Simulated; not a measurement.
Cell and atoms of liquid or glassy (it is in mid-quench) tantalum oxide (Ta₁₆O₃₉): The frame is taken from the quench, at a set temperature of 1885 K (mean kinetic temperature of the ramp that ends there 2167 K), run with the CHGNet potential and a short-range wall. O atoms were pushed apart under 1.9 Å during the dynamics, to hinder bonds among them. The volume is set by the preparation, not predicted. It is a model cell: composition and starting density were chosen by hand, and all elements were melted together. Formal charges leave 2 electrons over. Levels lie close to the Fermi energy in this frame, and no moments were tried. The stretch lasted under a few ps.

```yaml
crystal:
  lattice:
    - [9.28766, 0.00000, 0.00000]
    - [0.00000, 9.28766, 0.00000]
    - [0.00000, 0.00000, 9.28766]
  atoms:
    - { symbol: Ta, position: [0.64284, 0.13672, 0.69402] }
    - { symbol: Ta, position: [0.76673, 0.68214, 0.17605] }
    - { symbol: Ta, position: [0.35515, 0.55020, 0.42558] }
    - { symbol: Ta, position: [0.03538, 0.63172, 0.48501] }
    - { symbol: Ta, position: [0.31647, 0.92292, 0.51421] }
    - { symbol: Ta, position: [0.11083, 0.26704, 0.47528] }
    - { symbol: Ta, position: [0.26593, 0.97154, 0.85131] }
    - { symbol: Ta, position: [0.00347, 0.69170, 0.86973] }
    - { symbol: Ta, position: [0.48331, 0.27576, 0.98210] }
    - { symbol: Ta, position: [0.89615, 0.98062, 0.06934] }
    - { symbol: Ta, position: [0.14814, 0.49727, 0.12136] }
    - { symbol: Ta, position: [0.98082, 0.25677, 0.85582] }
    - { symbol: Ta, position: [0.57827, 0.79737, 0.89939] }
    - { symbol: Ta, position: [0.73527, 0.53732, 0.84523] }
    - { symbol: Ta, position: [0.69661, 0.42384, 0.46447] }
    - { symbol: Ta, position: [0.54337, 0.01873, 0.28950] }
    - { symbol: O, position: [0.66669, 0.35594, 0.93452] }
    - { symbol: O, position: [0.05465, 0.59985, 0.24469] }
    - { symbol: O, position: [0.18022, 0.61885, 0.91978] }
    - { symbol: O, position: [0.41853, 0.72797, 0.49924] }
    - { symbol: O, position: [0.19061, 0.47352, 0.50058] }
    - { symbol: O, position: [0.37156, 0.84616, 0.99417] }
    - { symbol: O, position: [0.20314, 0.28778, 0.30878] }
    - { symbol: O, position: [0.16365, 0.07570, 0.51855] }
    - { symbol: O, position: [0.79963, 0.74654, 0.79275] }
    - { symbol: O, position: [0.71585, 0.89666, 0.99744] }
    - { symbol: O, position: [0.05304, 0.08715, 0.00209] }
    - { symbol: O, position: [0.73099, 0.21299, 0.52427] }
    - { symbol: O, position: [0.34200, 0.40641, 0.03207] }
    - { symbol: O, position: [0.35080, 0.61806, 0.24162] }
    - { symbol: O, position: [0.78750, 0.07202, 0.20365] }
    - { symbol: O, position: [0.34437, 0.05116, 0.69028] }
    - { symbol: O, position: [0.88418, 0.74253, 0.40566] }
    - { symbol: O, position: [0.48257, 0.39927, 0.47137] }
    - { symbol: O, position: [0.06974, 0.87399, 0.83432] }
    - { symbol: O, position: [0.85734, 0.57772, 0.99534] }
    - { symbol: O, position: [0.61730, 0.63431, 0.03581] }
    - { symbol: O, position: [0.55870, 0.93801, 0.72462] }
    - { symbol: O, position: [0.95062, 0.36938, 0.41282] }
    - { symbol: O, position: [0.53645, 0.14683, 0.13875] }
    - { symbol: O, position: [0.94855, 0.80035, 0.09748] }
    - { symbol: O, position: [0.69542, 0.57393, 0.59420] }
    - { symbol: O, position: [0.74060, 0.52591, 0.29421] }
    - { symbol: O, position: [0.68644, 0.85410, 0.25297] }
    - { symbol: O, position: [0.50503, 0.24889, 0.77780] }
    - { symbol: O, position: [0.10792, 0.25917, 0.69196] }
    - { symbol: O, position: [0.53503, 0.62423, 0.81951] }
    - { symbol: O, position: [0.79210, 0.13696, 0.82881] }
    - { symbol: O, position: [0.03658, 0.37409, 0.01182] }
    - { symbol: O, position: [0.55002, 0.00909, 0.48486] }
    - { symbol: O, position: [0.17303, 0.80768, 0.46796] }
    - { symbol: O, position: [0.35286, 0.97748, 0.27788] }
    - { symbol: O, position: [0.04628, 0.67467, 0.67140] }
    - { symbol: O, position: [0.32976, 0.14107, 0.93035] }
    - { symbol: O, position: [0.92849, 0.43680, 0.78995] }
```

Calculation: PBE, scalar-relativistic without spin-orbit coupling (plane waves to 420 eV, PAW). Sampling: the zone centre alone; Fermi-Dirac width 0.1 eV; no spin polarisation. One k-point is coarse where levels lie close to the Fermi energy, as here: forces can move by some tenths of an eV/Å on a denser mesh.

What static pressure (without the ions' kinetic part) does the frame have on this sampling and cutoff?

6.26 GPa

List the forces that the calculation returns.


| atom | Fx | Fy | Fz |
|---|---|---|---|
| Ta1 | -1.41 | -4.23 | -1.81 |
| Ta2 | 0.66 | 2.85 | 0.70 |
| Ta3 | 3.44 | 3.51 | -1.61 |
| Ta4 | -2.73 | 3.88 | -4.28 |
| Ta5 | 2.65 | 2.93 | -0.72 |
| Ta6 | -0.21 | -0.47 | -0.01 |
| Ta7 | -0.23 | -1.44 | 3.89 |
| Ta8 | -0.36 | 0.92 | -0.52 |
| Ta9 | -2.58 | 0.40 | 2.39 |
| Ta10 | -3.65 | 4.48 | -0.08 |
| Ta11 | 6.78 | -1.83 | -4.05 |
| Ta12 | 1.81 | -1.61 | -1.56 |
| Ta13 | -4.42 | 2.55 | -2.70 |
| Ta14 | -4.49 | -0.67 | -2.44 |
| Ta15 | 0.60 | -0.49 | 1.57 |
| Ta16 | 3.02 | -3.49 | -1.75 |
| O17 | 1.27 | 2.09 | 0.72 |
| O18 | -1.72 | 1.00 | 2.76 |
| O19 | -0.14 | -1.54 | 3.18 |
| O20 | 0.45 | -0.27 | 0.73 |
| O21 | -1.61 | -0.18 | 2.13 |
| O22 | 1.40 | 1.14 | -3.37 |
| O23 | 1.34 | 0.98 | -2.59 |
| O24 | -0.17 | -1.11 | -2.06 |
| O25 | -0.69 | -1.72 | 0.88 |
| O26 | 1.37 | 1.83 | 0.30 |
| O27 | 0.12 | 1.91 | -1.61 |
| O28 | -0.41 | 2.04 | 0.40 |
| O29 | 0.74 | -0.16 | 0.53 |
| O30 | -1.33 | -1.99 | -0.23 |
| O31 | 1.95 | 1.19 | 0.13 |
| O32 | -0.99 | -1.13 | -2.02 |
| O33 | 1.64 | -2.14 | 0.67 |
| O34 | 2.50 | -0.44 | -0.74 |
| O35 | 1.21 | 2.53 | 0.33 |
| O36 | 2.78 | 0.59 | 3.24 |
| O37 | 1.02 | 0.17 | 2.93 |
| O38 | 2.43 | 0.14 | 2.94 |
| O39 | -3.10 | 1.23 | 1.32 |
| O40 | -0.38 | 3.04 | -1.74 |
| O41 | 1.64 | -4.09 | 1.23 |
| O42 | 1.14 | -2.96 | -0.13 |
| O43 | -1.08 | -1.58 | 0.07 |
| O44 | -2.63 | -2.15 | 0.39 |
| O45 | 0.02 | 0.06 | -2.43 |
| O46 | -1.33 | -0.22 | 3.52 |
| O47 | -0.07 | -2.16 | -3.07 |
| O48 | 2.30 | 0.36 | 0.31 |
| O49 | -0.06 | -1.26 | 1.35 |
| O50 | -0.81 | 1.60 | 1.43 |
| O51 | -4.10 | -3.71 | -0.73 |
| O52 | -0.36 | -1.05 | 1.92 |
| O53 | -0.19 | -1.19 | 0.54 |
| O54 | -0.42 | -0.09 | 1.28 |
| O55 | -2.61 | 1.95 | -1.52 |
(forces in eV/Å)
